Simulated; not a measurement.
Start of a relaxation of (V,Nb)N alloy cell NbVN2 (rock salt start), prepared with a machine-learned potential:

```
CELL_PARAMETERS angstrom
      0.00063     4.30678     4.30761
      4.30678     0.00063     4.30761
      4.30741     4.30741     0.00000
ATOMIC_POSITIONS crystal
  V  0.00000 0.00000 0.00000
  Nb 0.00000 0.00000 0.50000
  Nb 0.00000 0.50000 0.00000
  V  0.00000 0.50000 0.50000
  V  0.50000 0.00000 0.00000
  Nb 0.50000 0.00000 0.50000
  V  0.50000 0.50000 0.00000
  Nb 0.50000 0.50000 0.50000
  N  0.25829 0.25829 0.24171
  N  0.24171 0.24171 0.75829
  N  0.25000 0.75000 0.23383
  N  0.25000 0.75000 0.76568
  N  0.75000 0.25000 0.23432
  N  0.75000 0.25000 0.76617
  N  0.75829 0.75829 0.24171
  N  0.74171 0.74171 0.75829
```

All values below come from PBE (plane waves to 420 eV, PAW). Scalar-relativistic, without spin–orbit coupling; the runs are not spin-polarised. Its k-point mesh 5×5×5, Fermi–Dirac width 0.05 eV.

Held fixed: nothing of the cell; free forces relaxed under 0.03 eV/Å.

Problem. What does it relax into, and how much energy is released?

Solution. The energy falls by 0.070 eV, and the end has space group Imma, which the start had and the run cannot lower.

```
CELL_PARAMETERS angstrom
     -0.00256     4.28444     4.28916
      4.28444    -0.00256     4.28916
      4.28188     4.28188     0.00000
ATOMIC_POSITIONS crystal
  V  0.00000 0.00000 0.00000
  Nb 0.00000 0.00000 0.50000
  Nb 0.00000 0.50000 0.00000
  V  0.00000 0.50000 0.50000
  V  0.50000 0.00000 0.00000
  Nb 0.50000 0.00000 0.50000
  V  0.50000 0.50000 0.00000
  Nb 0.50000 0.50000 0.50000
  N  0.25590 0.25590 0.24410
  N  0.24410 0.24410 0.75590
  N  0.25000 0.75000 0.23898
  N  0.25000 0.75000 0.76264
  N  0.75000 0.25000 0.23736
  N  0.75000 0.25000 0.76102
  N  0.75590 0.75590 0.24410
  N  0.74410 0.74410 0.75590
```
